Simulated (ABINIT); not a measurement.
**Worked example: self-consistent single point of ZrTiNi2 (Amm2, 4 atoms in the cell) in ABINIT**

Level of theory: PBEsol, norm-conserving pseudopotentials (PseudoDojo nc-sr-04 PBEsol standard) (plane waves; ABINIT).

Input:

```
# ZrTiNi2, PseudoDojo nc-sr-04 PBEsol standard
pp_dirpath "./"
pseudos "Zr.upf, Ti.upf, Ni.upf"
acell 3*1.0 Angstrom
rprim
         4.1003030000    0.0000000000    0.0000000000
         0.0000000000    1.5634890000    4.8671190000
         0.0000000000   -1.5634890000    4.8671190000
natom 4
ntypat 3
znucl 40 22 28
typat 1 2 3 3
xred
         0.5000000000    0.1444100000    0.1444100000
         0.0000000000    0.8620200000    0.8620200000
         0.0000000000    0.5790900000    0.5790900000
         0.5000000000    0.4144700000    0.4144700000
ecut 49
ixc -116133
occopt 7
tsmear 0.1 eV
nband 39
kptopt 1
ngkpt 6 8 8
nshiftk 1
shiftk 0 0 0
nstep 50
tolvrs 1.0e-12
prtwf 0
prtden 0
```

Output (repeated stretches shortened):

```
 Symmetries : space group Am m 2 (# 38); Bravais oC (1-face-center ortho.)

 -outvars: echo values of preprocessed input variables --------
            acell      1.8897261329E+00  1.8897261329E+00  1.8897261329E+00 Bohr
             ecut      4.90000000E+01 Hartree
              ixc     -116133
         kptrlatt        6    0    0      0    8    0      0    0    8
          kptrlen      4.64906984E+01
            natom           4
            nband          39
            ngfft          50      64      64
             nkpt          84
            nstep          50
             nsym           4
           ntypat           3
           occopt           7
            rprim      4.1003030000E+00  0.0000000000E+00  0.0000000000E+00
                       0.0000000000E+00  1.5634890000E+00  4.8671190000E+00
                       0.0000000000E+00 -1.5634890000E+00  4.8671190000E+00
          spgroup          38
           tolvrs      1.00000000E-12
           tsmear      3.67493254E-03 Hartree
            typat      1  2  3  3
             xred      5.0000000000E-01  1.4441000000E-01  1.4441000000E-01
                       0.0000000000E+00  8.6202000000E-01  8.6202000000E-01
                       0.0000000000E+00  5.7909000000E-01  5.7909000000E-01
                       5.0000000000E-01  4.1447000000E-01  4.1447000000E-01
            znucl       40.00000   22.00000   28.00000

== DATASET  1 ==================================================================

 Real(R)+Recip(G) space primitive vectors, cartesian coordinates (Bohr,Bohr^-1):
 R(1)=  7.7484497  0.0000000  0.0000000  G(1)=  0.1290581  0.0000000  0.0000000
 R(2)=  0.0000000  2.9545660  9.1975220  G(2)=  0.0000000  0.1692296  0.0543625
 R(3)=  0.0000000 -2.9545660  9.1975220  G(3)=  0.0000000 -0.1692296  0.0543625
 Unit cell volume ucvol=  4.2112338E+02 bohr^3
 Angles (23,13,12)=  3.56176728E+01  9.00000000E+01  9.00000000E+01 degrees

 getcut: wavevector=  0.0000  0.0000  0.0000  ngfft=  50  64  64
         ecut(hartree)=     49.000   => boxcut(ratio)=   2.04782

12 -116133 2 -1 1604                          pspcod,pspxc,lmax,lloc,mmax
     nproj     2     2     2

12 -116133 2 -1 1586                          pspcod,pspxc,lmax,lloc,mmax
     nproj     2     2     2

12 -116133 2 -1 1356                          pspcod,pspxc,lmax,lloc,mmax
     nproj     2     2     2

   4.36801772E+03                                ecore*ucvol(ha*bohr**3)

_setup2: Arith. and geom. avg. npw (full set) are    6899.570    6899.564

--- !BeginCycle
solver: {iscf: 7, nstep: 50, nline: 4, wfoptalg: 0, }
tolerances: {tolvrs: 1.00E-12, }
...

     iter   Etot(hartree)      deltaE(h)  residm     vres2
 ETOT  1  -442.83245221030    -4.428E+02 3.528E-01 9.309E+03
 ETOT  2  -438.72356519564     4.109E+00 1.047E-01 7.756E+04
 ETOT  3  -443.21651731962    -4.493E+00 7.608E-02 2.363E+04
 ETOT  4  -443.97323189753    -7.567E-01 7.052E-02 1.425E+04
 ETOT  5  -444.55704472387    -5.838E-01 3.099E-02 7.536E+03
 ETOT  6  -445.21837360574    -6.613E-01 1.971E-02 4.980E+02
   [... 11 lines left out ...]
 ETOT 18  -445.25680196456    -3.774E-11 4.921E-04 7.995E-09
 ETOT 19  -445.25680196454     1.705E-11 3.997E-04 1.012E-10
 ETOT 20  -445.25680196453     4.547E-12 7.179E-04 1.963E-12
 ETOT 21  -445.25680196454    -1.535E-12 6.640E-04 6.632E-12
 ETOT 22  -445.25680196453     5.627E-12 1.752E-03 8.269E-15

 At SCF step   22       vres2   =  8.27E-15 < tolvrs=  1.00E-12 =>converged.

 Cartesian components of stress tensor (hartree/bohr^3)
  sigma(1 1)=  3.06044000E-04  sigma(3 2)=  0.00000000E+00
  sigma(2 2)=  2.29577698E-04  sigma(3 1)=  0.00000000E+00
  sigma(3 3)=  2.66670735E-04  sigma(2 1)=  0.00000000E+00

 ----iterations are completed or convergence reached----

 reduced coordinates (array xred) for    4 atoms
       0.500000000000      0.144410000000      0.144410000000
       0.000000000000      0.862020000000      0.862020000000
       0.000000000000      0.579090000000      0.579090000000
       0.500000000000      0.414470000000      0.414470000000
 cartesian forces (eV/Angstrom) at end:
    1     -0.00000000000000    -0.00000000000000    -0.19174363298367
    2     -0.00000000000000    -0.00000000000000     0.23159028886614
    3     -0.00000000000000    -0.00000000000000    -0.10283605780762
    4     -0.00000000000000    -0.00000000000000     0.06298940192515
 frms,max,avg= 9.3515864E-02 2.3159029E-01   0.000E+00  0.000E+00 -2.098E-07 e/A
 length scales=  1.889726132886  1.889726132886  1.889726132886 bohr
              =  1.000000000000  1.000000000000  1.000000000000 angstroms
 Fermi (or HOMO) energy (hartree) =   0.39055   Average Vxc (hartree)=  -0.45817
 Eigenvalues (hartree) for nkpt=  84  k points:
 kpt#   1, nband= 39, wtk=  0.00260, kpt=  0.0000  0.0000  0.0000 (reduced coord)
  -3.40134   -3.40029   -1.95241   -1.95075   -1.94991   -1.94955   -1.94935   -1.94703
  -1.70323   -1.39605   -0.83422   -0.83259   -0.83099   -0.59054   -0.59026   -0.57988
   0.12562    0.24523    0.25816    0.26638    0.27248    0.29731    0.31710    0.31766
   0.31864    0.32376    0.33131    0.33381    0.38293    0.40042    0.40756    0.41876
   0.44477    0.46328    0.46961    0.48954    0.49482    0.50308    0.54188
      occupation numbers for kpt#   1
   2.00000    2.00000    2.00000    2.00000    2.00000    2.00000    2.00000    2.00000
   2.00000    2.00000    2.00000    2.00000    2.00000    2.00000    2.00000    2.00000
   2.00000    2.00000    2.00000    2.00000    2.00000    2.00000    2.00000    2.00000
   2.00000    2.00000    2.00000    2.00000    1.99666    0.00015    0.00000    0.00000
   0.00000    0.00000    0.00000    0.00000    0.00000    0.00000    0.00000
 prteigrs : prtvol=0 or 1, do not print more k-points.

--- !EnergyTerms
comment             : Components of total free energy in Hartree
kinetic             :  1.95036310654380E+02
hartree             :  1.38546433209119E+02
xc                  : -6.09763367524916E+01
Ewald energy        : -2.74880260728430E+02
psp_core            :  1.03722993781351E+01
local_psp           : -4.06242389269579E+02
non_local_psp       : -4.71123561467626E+01
internal            : -4.45256299655631E+02
'-kT*entropy'       : -5.02308899002695E-04
total_energy        : -4.45256801964530E+02
total_energy_eV     : -1.21160537545328E+04
band_energy         : -4.32491551658540E+01
...

-Cartesian components of stress tensor (GPa)         [Pressure= -7.8681E+00 GPa]
- sigma(1 1)=  9.00412383E+00  sigma(3 2)=  0.00000000E+00
- sigma(2 2)=  6.75440794E+00  sigma(3 1)=  0.00000000E+00
- sigma(3 3)=  7.84572257E+00  sigma(2 1)=  0.00000000E+00

 Calculation completed.
```

The run converged in 22 iterations.

The starting cell comes from a database of computed structures (which also holds hypothetical and non-ambient phases and stackings), without a prior relaxation at this level. Its lattice was rescaled by a random factor within 2.5 % of one. Spin polarisation is off. With a pressure of about -8 GPa the cell is away from its equilibrium volume at this level.

Cost on one core of a shared machine: roughly 10 min.
